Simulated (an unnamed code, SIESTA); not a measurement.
# MgSn5 (R32, 6 atoms in the cell) computed with different codes at matched settings

Self-consistent single point.

```
MgSn5
1.0
    2.84265     1.64120     5.56202
   -2.84265     1.64120     5.56202
    0.00000    -3.28241     5.56202
Mg Sn
1 5
Direct
  0.50000   0.50000   0.50000
  0.66053   0.33947   0.00000
  0.00000   0.66053   0.33947
  0.33947   0.00000   0.66053
  0.16639   0.16639   0.16639
  0.83361   0.83361   0.83361
```

Shared settings, as the unnamed code writes them: kpoints.mp_grid.grid = 4 4 4; magnetization.spin_orbit = true; scf.occupations.method = fermi_dirac; scf.occupations.width = 0.1 eV. Potentials and cutoffs stand in the table.

```csv
code,model,pressure (GPa),largest force (eV/Å),cutoff
SIESTA,"GGA PBEsol with spin-orbit coupling, numerical atomic orbitals DZP, PseudoDojo PBEsol fully relativistic norm-conserving potentials (rewritten from UPF to PSML)",–,0.145,grid 300 Ry
unnamed code,"PBEsol with spin-orbit coupling, PAW files made with PBE",-1.66,0.081,default
```

Size of the force on each atom (eV/Å): Sizes of forces hide their directions.

```json
[
 {"code": "SIESTA", "Mg1": "0.000", "Sn2": "0.145", "Sn3": "0.145", "Sn4": "0.145", "Sn5": "0.020", "Sn6": "0.020"},
 {"code": "unnamed code", "Mg1": "0.000", "Sn2": "0.081", "Sn3": "0.081", "Sn4": "0.081", "Sn5": "0.052", "Sn6": "0.052"}
]
```

A dash marks a value that a program does not give, or that is left out as unsure.

The spread over the programs that give each value: largest force within 0.064 eV/Å.

SIESTA uses small atom-centred bases, whose incompleteness enters pressures, forces and empty levels differently from a plane-wave cutoff.

The starting cell comes from a database of computed structures (which also holds hypothetical and non-ambient phases and stackings), without a prior relaxation at this level. Its lattice was rescaled by a random factor within 2.5 % of one.

Keys are those of the unnamed code.
